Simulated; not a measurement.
In a bare Ta wire along [111], 7 atoms a period, spin-degenerate bands cross the Fermi level 9 times between Γ and the zone edge.

All values below come from PBE (plane waves to 420 eV, PAW). Mesh 1×1×22. No spin polarisation, so a magnetic state wasn't tested. Periodic along z alone, with about 11 Å of vacuum beside it. An idealised model, cut from the bulk lattice. It keeps the symmetry and period of its start, so it need not be a minimum against all distortions. Values not marked SOC lack spin–orbit coupling.

**Question.** What are the conductance and the two-terminal resistance of a perfect, endless piece?

**Answer.** Each crossing on the half of the zone with k > 0 has a partner at −k, so it gives one mode in each direction. Counting spin there are 18 modes, each carrying e²/h = 38.74 μS. G = 18 × 38.74 = 697.3 μS and R = 1/G = 1.43 kΩ, whatever the length. Scattering by phonons, roughness and contacts can only raise R.
